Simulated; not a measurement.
Take SiO$_{2}$ (space group Pbcn, No. 60; a = 4.0815 Å, b = 5.0407 Å, c = 4.4959 Å; a cell from a computed database, its experimental status unchecked) as the base.

Calculations: PBEsol, spin-orbit coupling left out.

Before the change:

The shortest interatomic distance is 1.769 Å.

Perturbation: cell and atoms relaxed at a pressure of 10 GPa.

Question: What does the calculation give for the shortest interatomic distance after the change?

Answer: The shortest interatomic distance drops by 0.0182 Å to 1.750 Å.

Load acts through the strain it causes; cell and atoms are relaxed under it. No phonon test of stability was made. Competing high-pressure phases were not computed.
